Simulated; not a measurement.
The reference is C in the diamond structure (space group Fd-3m, No. 227; a = 3.572 Å). Axes: x, y, z lie along the cube axes.

All numbers come from plane-wave PAW DFT at the PBE level (unnamed code 420 eV), no SOC, earlier PAW set.

A first run, uniaxial strain ε_xx = −2.24 %, gives secant values C11 ≈ 1100 GPa and C12 ≈ 140 GPa from its stress. A second run applies biaxial strain +1.00 %, plane normal [001], relaxed out of plane.

Question: What does linear elasticity predict for −ε⊥/ε∥ in the second run, and what does the run give?

Answer: Linear elasticity: 2 C12/C11 = 0.25. The run gives 0.23; any difference comes from nonlinear terms at these strains and numerical noise.

Whether these cells are dynamically stable was not tested.
